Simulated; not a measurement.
```
CELL_PARAMETERS angstrom
      5.12616    -0.00011    -0.03632
      5.12593    10.87421    -0.10036
     -1.04383     1.05085    26.59303
ATOMIC_POSITIONS crystal
  B  0.40900 0.98811 0.08607
  B  0.90610 0.99061 0.08421
  B  0.57603 0.32100 0.08582
  B  0.07404 0.32258 0.08416
  B  0.74445 0.65236 0.08463
  B  0.24446 0.65275 0.08633
  B  0.98890 0.14917 0.04109
  B  0.48518 0.14909 0.04105
  B  0.15621 0.48336 0.03833
  B  0.64807 0.48345 0.03838
  B  0.32886 0.81157 0.04625
  B  0.82331 0.81160 0.04626
  B  0.93894 0.98123 0.18208
  B  0.43917 0.98112 0.18253
  B  0.10569 0.31446 0.18202
  B  0.60588 0.31436 0.18232
  B  0.27365 0.64668 0.18271
  B  0.77344 0.64683 0.18245
  B  0.50604 0.15171 0.13405
  B  0.00783 0.15171 0.13406
  B  0.67465 0.48414 0.13390
  B  0.17432 0.48413 0.13389
  B  0.84227 0.81694 0.13515
  B  0.34170 0.81693 0.13514
  B  0.47040 0.97297 0.27885
  B  0.97039 0.97296 0.27874
  B  0.63724 0.30614 0.27877
  B  0.13719 0.30612 0.27870
  B  0.80405 0.63934 0.27882
  B  0.30405 0.63930 0.27887
  B  0.03818 0.14368 0.23049
  B  0.53800 0.14370 0.23047
  B  0.20515 0.47656 0.23054
  B  0.70532 0.47657 0.23056
  B  0.37182 0.80995 0.23076
  B  0.87198 0.80995 0.23080
  B  0.00147 0.96512 0.37525
  B  0.50128 0.96512 0.37528
  B  0.16834 0.29803 0.37520
  B  0.66853 0.29804 0.37522
  B  0.33505 0.63131 0.37506
  B  0.83521 0.63131 0.37505
  B  0.56927 0.13562 0.32693
  B  0.06934 0.13558 0.32702
  B  0.73626 0.46867 0.32696
  B  0.23622 0.46864 0.32690
  B  0.90273 0.80224 0.32711
  B  0.40264 0.80225 0.32700
  B  0.53155 0.95719 0.47163
  B  0.03344 0.95718 0.47163
  B  0.70020 0.28970 0.47194
  B  0.19977 0.28972 0.47193
  B  0.86712 0.62260 0.47067
  B  0.36648 0.62261 0.47067
  B  0.10016 0.12795 0.42373
  B  0.60012 0.12792 0.42335
  B  0.26775 0.46021 0.42311
  B  0.76774 0.46031 0.42339
  B  0.43347 0.79455 0.42326
  B  0.93351 0.79462 0.42370
  B  0.07485 0.93927 0.56464
  B  0.57108 0.93942 0.56458
  B  0.24439 0.27293 0.56773
  B  0.73605 0.27268 0.56777
  B  0.41005 0.60315 0.55955
  B  0.90504 0.60310 0.55955
  B  0.63287 0.11843 0.51959
  B  0.13198 0.11982 0.52156
  B  0.80185 0.44967 0.52131
  B  0.30072 0.45039 0.51959
  B  0.96363 0.78801 0.52154
  B  0.46546 0.78583 0.51972
  N  0.80419 0.08099 0.03641
  N  0.31180 0.07414 0.04006
  N  0.97237 0.41309 0.03789
  N  0.47982 0.40592 0.03900
  N  0.13673 0.74902 0.03830
  N  0.63658 0.74898 0.03716
  N  0.90943 0.23921 0.08554
  N  0.40607 0.23919 0.08553
  N  0.07531 0.57288 0.08506
  N  0.57272 0.57287 0.08508
  N  0.23926 0.90685 0.08548
  N  0.74105 0.90688 0.08549
  N  0.34134 0.06743 0.13458
  N  0.84012 0.06843 0.13364
  N  0.50743 0.40131 0.13443
  N  0.00687 0.40173 0.13387
  N  0.67438 0.73429 0.13413
  N  0.17447 0.73431 0.13461
  N  0.43913 0.23093 0.18229
  N  0.93946 0.23093 0.18230
  N  0.60626 0.56405 0.18236
  N  0.10612 0.56405 0.18235
  N  0.77293 0.89746 0.18242
  N  0.27267 0.89746 0.18240
  N  0.87156 0.06020 0.23040
  N  0.37174 0.06009 0.23067
  N  0.03832 0.39346 0.23053
  N  0.53841 0.39343 0.23067
  N  0.20516 0.72668 0.23075
  N  0.70505 0.72678 0.23063
  N  0.97055 0.22279 0.27876
  N  0.47054 0.22281 0.27871
  N  0.13720 0.55611 0.27877
  N  0.63727 0.55614 0.27881
  N  0.30382 0.88951 0.27878
  N  0.80389 0.88952 0.27885
  N  0.40274 0.05218 0.32701
  N  0.90269 0.05220 0.32694
  N  0.56948 0.38548 0.32700
  N  0.06939 0.38547 0.32696
  N  0.73609 0.71887 0.32702
  N  0.23606 0.71884 0.32705
  N  0.50153 0.21491 0.37504
  N  0.00156 0.21491 0.37522
  N  0.66833 0.54816 0.37520
  N  0.16836 0.54808 0.37507
  N  0.83493 0.88159 0.37537
  N  0.33493 0.88152 0.37511
  N  0.93379 0.04444 0.42340
  N  0.43343 0.04445 0.42341
  N  0.10041 0.37756 0.42346
  N  0.60059 0.37756 0.42348
  N  0.26707 0.71086 0.42339
  N  0.76729 0.71087 0.42339
  N  0.03238 0.20734 0.47193
  N  0.53256 0.20699 0.47122
  N  0.19966 0.53989 0.47124
  N  0.69987 0.53980 0.47178
  N  0.36659 0.87297 0.47116
  N  0.86592 0.87384 0.47206
  N  0.46297 0.03660 0.52001
  N  0.96672 0.03656 0.52002
  N  0.62987 0.37040 0.52095
  N  0.13228 0.37041 0.52091
  N  0.79771 0.70449 0.52027
  N  0.29592 0.70454 0.52028
  N  0.56708 0.19546 0.56618
  N  0.06078 0.20227 0.56799
  N  0.72357 0.53932 0.56902
  N  0.22349 0.53910 0.56753
  N  0.89267 0.87056 0.56918
  N  0.39856 0.86404 0.56584
  Sc 0.42334 0.85986 0.64288
  Sc 0.03830 0.24550 0.64612
  Sc 0.72356 0.05554 0.62822
  Sc 0.36192 0.41884 0.63450
  Sc 0.75264 0.54509 0.69757
  Sc 0.26694 0.03862 0.72260
  Sc 0.06461 0.73536 0.70620
  Sc 0.59291 0.21138 0.71996
  Sc 0.01870 0.29794 0.76951
  Sc 0.53750 0.77970 0.77227
  Sc 0.33870 0.47594 0.76282
  Sc 0.86794 0.95164 0.77895
  Sc 0.31712 0.01821 0.84096
  Sc 0.79303 0.53925 0.83037
  Sc 0.63966 0.19435 0.83750
  Sc 0.12385 0.71078 0.84011
  Sc 0.58633 0.76510 0.90584
  Sc 0.06859 0.27802 0.88740
  Sc 0.89786 0.95339 0.90469
  Sc 0.39492 0.45079 0.88303
  Sc 0.89661 0.46911 0.96019
  Sc 0.28879 0.07720 0.96300
  Sc 0.23093 0.63756 0.97195
  Sc 0.59550 0.27399 0.97575
```

The first 144 atoms are the substrate (BN-zb), the rest the film (Sc).

All values below come from PBE (plane waves to 420 eV, PAW). Scalar-relativistic, without spin–orbit coupling; the runs are not spin-polarised; PBE gaps are too small against experiment. Its k-point mesh 6×3×1, Fermi–Dirac width 0.05 eV.

### Question
Describe the bonding at the interfaces and give the barriers.

### Answer
A periodic stack without vacuum, hcp Sc (1 1 0) on zinc-blende BN (1 1 0) (film strained to the substrate, started from cuts of the bulks and a machine-learned relaxation; slabs B72N72 and Sc24, which can lie off the formulas): substrate slab B72N72, film Sc24, surface cells [[0, -2], [3, -2]] and [[1, 0], [1, 2]], film strained by -5.4 and -0.8 %, outermost planes BN/BN and Sc/Sc as cut, which need not be the usual terminations and can put a slab off its formula.
- interface area = 55.7 Å²
- period = 26.59 Å
- heights between the nearest atoms of the two slabs at the two interfaces = 1.57 and 1.61 Å
- B–Sc contacts across the interfaces within 1.22 times the sum of covalent radii = 26, mean 2.75 Å
- N–Sc contacts across the interfaces within 1.22 times the sum of covalent radii = 10, mean 2.24 Å
- hole barrier (PBE) = 2.18 eV
- electron barrier (PBE) = 2.28 eV
